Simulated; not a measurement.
The reference is MgSe in the rock salt structure (space group Fm-3m, No. 225; a = 5.450 Å). Axes: x, y, z lie along the cube axes.

Method: PBEsol (plane waves to 420 eV, PAW, no SOC).

Perturbation: every lattice vector is shortened by 3.00 %; the atoms relax in the strained cell.

Q: Predict the stress tensor and what it implies for the stiffness.

A: Stress of the strained cell less that of the base (GPa, compression positive):
```
   7.14    0.00    0.00
   0.00    7.14    0.00
   0.00    0.00    7.14
```

Then B = −ΔP/(ΔV/V₀) with ΔV/V₀ = -0.0873 gives secant stiffness values (nonlinear terms included at this strain): B ≈ 82 GPa.

As a check, the harmonic strain energy −½ V₀ Δσ:ε is 41 meV/atom; the computed energy rise is 36 meV/atom.

Whether these cells are dynamically stable was not tested.

The program is an electronic-structure code.
